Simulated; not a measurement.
monolayer GaS under biaxial strain, in the program (plane waves at 420 eV, PAW): atoms relaxed with PBE at each strain, HSE06 single points on those structures. Levels are read on the runs' k-meshes and count down from the vacuum level; no spin-orbit coupling.

```
CELL_PARAMETERS angstrom
      3.62947     0.00000     0.00000
     -1.81473     3.14321     0.00000
      0.00000     0.00000    24.00000
ATOMIC_POSITIONS crystal
  Ga 0.33333 0.66667 0.55149
  Ga 0.33333 0.66667 0.44851
  S  0.66667 0.33333 0.59663
  S  0.66667 0.33333 0.40337
```

```csv
strain (%),"energy cost, PBE (eV a cell)",thickness (Å),"valence edge, PBE (eV)","conduction edge, PBE (eV)","valence edge, HSE06 (eV)","conduction edge, HSE06 (eV)"
-4,0.126,4.77,6.46,3.71,7.11,3.61
-2,0.030,4.70,6.35,3.70,6.96,3.56
+0,0.000,4.64,6.23,3.87,6.84,3.60
+2,0.028,4.57,6.14,4.23,___,3.85
+4,0.105,4.51,6.07,___,6.65,___
+6,___,4.44,6.02,___,6.59,4.60
```

Complete the blanks.


- +2, valence edge, HSE06 (eV): 6.74
- +4, conduction edge, PBE (eV): 4.58
- +4, conduction edge, HSE06 (eV): 4.24
- +6, energy cost, PBE (eV a cell): 0.224
- +6, conduction edge, PBE (eV): 4.91

The program is a code for electronic structure.
